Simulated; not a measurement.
Functionals compared on F on the 1x1 (0001) surface of TiB2 (cut with top plane 2 B), one in a 2x2 cell, on top of a B atom, in the program (plane waves, PAW). The structure was relaxed with PBE; the other rows are single points on it, each with its references at the same level. Cutoff 420 eV (500 eV for r2SCAN).

Set-up: 45 atoms, 9.5 Å thick at the start under the adsorbate (thin: gaps and levels are the slab's own); mesh 5x5x1; 0.1 eV smearing; dipole correction on; 20 atoms held, the rest relaxed; start symmetry kept, larger cells not searched; no spin, no spin-orbit, no U, no dispersion correction. F moved sideways to this site in the relaxation and ends bonded to one B atom, at 1.40 Å. In PBE it is, or lies within 0.03 eV of, the lowest of the starts that converged. These notes are the PBE run's. Adsorption energies are against ½ F2(g). A negative adsorption energy means that the adsorbate is more stable on the surface than in its reference.

```csv
functional,adsorption energy (eV),work function of the top face (eV),change of the work function (eV),rough cost of the single point
PBE,-3.25,6.40,0.37,–
RPBE,-3.06,6.30,0.36,around 2.7 core-minutes (rough)
r2SCAN,-3.43,6.54,0.36,very roughly 5 core-minutes
```

The program is a first-principles code.
